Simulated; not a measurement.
Structure of molten In$_{18}$Ga$_{18}$Zn$_{18}$O$_{70}$ (periodic cell): The frame is taken from the liquid, at a set temperature of 2300 K (mean kinetic temperature of the stretch 2214 K), run with the CHGNet potential and a short-range wall. O atoms were pushed apart under 1.9 Å during the dynamics, to hinder bonds among them. The volume is set by the preparation, not predicted. It is a model cell: composition and starting density were chosen by hand, and all elements were melted together. Formal charges leave 4 electrons over. The stretch lasted under a few ps.

```
CELL_PARAMETERS angstrom
     11.56028     0.00000     0.00000
      0.00000    11.56028     0.00000
      0.00000     0.00000    11.56028
ATOMIC_POSITIONS crystal
  In 0.92784 0.05097 0.71424
  In 0.37520 0.94429 0.41694
  In 0.42243 0.31890 0.83984
  In 0.83588 0.05455 0.28024
  In 0.14655 0.13946 0.85120
  In 0.18380 0.71033 0.51838
  In 0.47929 0.94717 0.09960
  In 0.90463 0.21105 0.04680
  In 0.75592 0.64063 0.21021
  In 0.59091 0.18626 0.37104
  In 0.03608 0.73391 0.81679
  In 0.99758 0.83403 0.26128
  In 0.63583 0.17770 0.04724
  In 0.07309 0.09891 0.50637
  In 0.23924 0.48486 0.37053
  In 0.70040 0.61397 0.53604
  In 0.26539 0.46047 0.06094
  In 0.64774 0.46156 0.05003
  Ga 0.28917 0.12690 0.06359
  Ga 0.05110 0.41007 0.55891
  Ga 0.27768 0.96561 0.70090
  Ga 0.45159 0.50243 0.57837
  Ga 0.46544 0.77671 0.66107
  Ga 0.83757 0.79377 0.01472
  Ga 0.36158 0.24454 0.26589
  Ga 0.05520 0.40623 0.86964
  Ga 0.51863 0.48105 0.31169
  Ga 0.58591 0.31765 0.63227
  Ga 0.85309 0.50700 0.74638
  Ga 0.23649 0.39057 0.69853
  Ga 0.02328 0.98247 0.00774
  Ga 0.06905 0.28091 0.31613
  Ga 0.49405 0.70853 0.36519
  Ga 0.52793 0.05327 0.65870
  Ga 0.91144 0.53252 0.04443
  Ga 0.57647 0.56666 0.83281
  Zn 0.70712 0.04420 0.88731
  Zn 0.73716 0.88069 0.31926
  Zn 0.75147 0.98651 0.54315
  Zn 0.71655 0.84412 0.74051
  Zn 0.80618 0.37446 0.27359
  Zn 0.42066 0.64276 0.12012
  Zn 0.58839 0.79678 0.93162
  Zn 0.43391 0.00546 0.82733
  Zn 0.30560 0.20129 0.55443
  Zn 0.92903 0.75791 0.54388
  Zn 0.26413 0.76989 0.25750
  Zn 0.25394 0.82025 0.99420
  Zn 0.17823 0.02548 0.26359
  Zn 0.67802 0.31000 0.84026
  Zn 0.29830 0.60665 0.82524
  Zn 0.11254 0.64858 0.12296
  Zn 0.95919 0.54472 0.34901
  Zn 0.81437 0.28911 0.55073
  O  0.42900 0.55989 0.73169
  O  0.90424 0.14791 0.57342
  O  0.02035 0.27221 0.92456
  O  0.45951 0.85188 0.27690
  O  0.74849 0.35791 0.69043
  O  0.07358 0.80552 0.63389
  O  0.78561 0.61696 0.05051
  O  0.58431 0.62287 0.98326
  O  0.72890 0.85859 0.90615
  O  0.10756 0.44220 0.26406
  O  0.06252 0.58298 0.48836
  O  0.90867 0.42773 0.47661
  O  0.69331 0.47347 0.86048
  O  0.29737 0.97269 0.16712
  O  0.53224 0.94086 0.55239
  O  0.95743 0.65298 0.18298
  O  0.58759 0.16623 0.55278
  O  0.11566 0.15015 0.67172
  O  0.40580 0.32892 0.66902
  O  0.54229 0.62430 0.21507
  O  0.39944 0.15867 0.39420
  O  0.87250 0.81920 0.40171
  O  0.82357 0.38371 0.07655
  O  0.40703 0.39437 0.37491
  O  0.59388 0.48189 0.53341
  O  0.38121 0.50644 0.93263
  O  0.53576 0.30622 0.98672
  O  0.34879 0.85882 0.58284
  O  0.30253 0.31003 0.11907
  O  0.47170 0.84957 0.79207
  O  0.70729 0.02985 0.40721
  O  0.64706 0.73594 0.40596
  O  0.85966 0.97066 0.09616
  O  0.64002 0.69190 0.77048
  O  0.51689 0.66667 0.55861
  O  0.21591 0.36204 0.86934
  O  0.92728 0.58750 0.86222
  O  0.92360 0.07709 0.88256
  O  0.92541 0.24474 0.24333
  O  0.19646 0.20361 0.26734
  O  0.72788 0.15382 0.18022
  O  0.51164 0.21327 0.19576
  O  0.22891 0.04002 0.52240
  O  0.95794 0.85636 0.93339
  O  0.14689 0.83733 0.37856
  O  0.12069 0.11058 0.07052
  O  0.21908 0.91918 0.82809
  O  0.14178 0.52271 0.67466
  O  0.28422 0.50207 0.53770
  O  0.71508 0.80161 0.15940
  O  0.78484 0.55969 0.36191
  O  0.13099 0.83272 0.10935
  O  0.54355 0.03472 0.96037
  O  0.95374 0.39933 0.73176
  O  0.63150 0.40492 0.23580
  O  0.35095 0.11964 0.91469
  O  0.78250 0.22156 0.91697
  O  0.67392 0.00493 0.72500
  O  0.37144 0.10754 0.67541
  O  0.99940 0.01513 0.30630
  O  0.41808 0.80254 0.00241
  O  0.55992 0.22490 0.76497
  O  0.27504 0.61334 0.17246
  O  0.83516 0.61434 0.64657
  O  0.13490 0.30011 0.46480
  O  0.33358 0.65224 0.37724
  O  0.06744 0.48621 0.02697
  O  0.86261 0.91143 0.62589
  O  0.73371 0.28134 0.39623
  O  0.18820 0.69797 0.86770
```

All values below come from PBE, scalar-relativistic without spin-orbit coupling (plane waves to 420 eV, PAW). Sampling: the zone centre alone; Fermi-Dirac width 0.1 eV; no spin polarisation.

### Question
What static pressure (without the ions' kinetic part) does the frame have on this sampling and cutoff?

### Answer
6.17 GPa

### Question
List the forces that the calculation returns.

### Answer

```csv
atom,Fx,Fy,Fz
In1,0.35,0.09,0.83
In2,0.81,1.69,1.47
In3,-0.23,-0.43,4.18
In4,0.34,3.96,-2.09
In5,-0.40,1.33,0.45
In6,0.71,0.28,0.86
In7,-0.68,-1.20,2.57
In8,0.42,0.84,0.91
In9,-2.14,0.84,5.38
In10,-0.24,-0.31,-0.92
In11,-2.01,0.32,-2.44
In12,-0.05,-0.17,0.92
In13,-2.52,0.79,0.17
In14,-2.43,0.64,-1.26
In15,0.34,0.25,0.22
In16,1.05,1.85,-1.12
In17,-1.57,0.09,-1.56
In18,-0.60,-0.83,-0.06
Ga19,-0.78,0.71,0.94
Ga20,-1.82,2.47,0.96
Ga21,-0.31,0.11,-5.42
Ga22,-4.54,2.24,0.62
Ga23,1.46,-0.76,-2.61
Ga24,-2.78,1.55,1.30
Ga25,0.36,0.94,-0.78
Ga26,-0.38,2.39,-1.36
Ga27,1.68,-0.39,-0.88
Ga28,1.72,-1.46,-1.21
Ga29,-2.78,-0.94,1.40
Ga30,-0.30,1.26,-1.03
Ga31,-1.62,0.38,0.96
Ga32,-0.90,1.57,-1.86
Ga33,0.82,1.11,0.55
Ga34,2.14,2.23,-2.30
Ga35,1.90,-2.44,-1.34
Ga36,-2.43,1.42,-0.60
Zn37,1.29,-0.55,-0.69
Zn38,-2.62,-3.76,0.51
Zn39,-0.56,-0.04,2.03
Zn40,0.35,-1.35,-0.85
Zn41,-0.80,-0.72,0.71
Zn42,1.54,1.56,-3.52
Zn43,-2.45,-2.14,0.02
Zn44,0.17,-0.15,2.87
Zn45,0.25,0.13,-1.14
Zn46,0.46,0.14,1.01
Zn47,0.03,0.80,0.75
Zn48,-0.19,0.13,-1.39
Zn49,-1.36,1.05,0.30
Zn50,0.70,0.52,-0.32
Zn51,1.70,-1.57,-0.97
Zn52,-0.03,-0.24,-0.70
Zn53,0.31,-0.34,1.17
Zn54,0.09,0.86,-1.14
O55,0.88,0.01,0.61
O56,-0.01,-0.06,-1.73
O57,0.20,-2.67,0.98
O58,-0.90,-0.25,0.81
O59,-1.41,-0.26,-2.08
O60,-0.45,-0.93,0.74
O61,0.01,1.08,-3.65
O62,-1.88,0.24,1.19
O63,1.78,1.05,1.15
O64,-0.66,-0.21,0.27
O65,-0.20,0.35,-2.20
O66,1.37,-1.95,0.71
O67,1.53,-1.04,0.49
O68,1.36,1.56,-1.30
O69,0.34,-1.28,-1.14
O70,0.58,0.24,0.74
O71,0.04,1.93,0.59
O72,0.00,-0.12,2.69
O73,-1.24,1.84,-3.03
O74,0.42,-1.23,2.76
O75,-0.01,-1.22,1.36
O76,0.71,-0.16,-1.19
O77,0.44,2.03,0.56
O78,-0.66,-0.52,-1.26
O79,0.28,-5.05,-1.00
O80,0.12,-0.40,1.07
O81,0.14,2.24,-0.56
O82,-3.06,-1.42,0.91
O83,0.99,-3.05,0.51
O84,-0.03,1.36,1.42
O85,-0.73,-0.01,-3.65
O86,0.37,0.88,-0.99
O87,2.46,-0.05,0.41
O88,0.38,2.23,-1.91
O89,-1.85,1.02,-0.38
O90,0.92,-0.60,-1.44
O91,0.91,0.83,1.99
O92,1.68,-1.41,1.18
O93,1.37,-0.11,0.26
O94,0.61,-2.11,0.46
O95,1.77,-0.46,1.52
O96,-1.25,-1.30,1.12
O97,1.98,-1.28,-0.81
O98,1.40,-2.00,-1.28
O99,1.02,-0.69,-1.27
O100,-0.43,-1.47,-1.52
O101,-1.38,0.71,2.34
O102,-0.25,-1.49,2.10
O103,2.70,-0.08,0.98
O104,0.61,1.72,0.00
O105,0.77,-0.50,-0.97
O106,-0.60,-0.80,0.35
O107,1.68,0.13,-0.34
O108,3.70,-2.59,-0.09
O109,0.29,0.91,-1.50
O110,-2.08,1.50,0.31
O111,-1.69,-2.49,1.08
O112,-0.04,0.77,0.21
O113,0.17,-2.18,1.90
O114,2.83,-0.02,0.89
O115,0.18,-0.44,1.42
O116,0.02,-1.19,0.57
O117,-2.08,-0.46,-0.55
O118,-0.02,3.42,-2.81
O119,-0.25,-0.53,1.09
O120,0.47,1.40,0.04
O121,0.54,0.81,-0.35
O122,-0.24,-1.88,1.07
O123,0.72,0.12,0.93
O124,1.15,0.86,2.77
```
(forces in eV/Å)
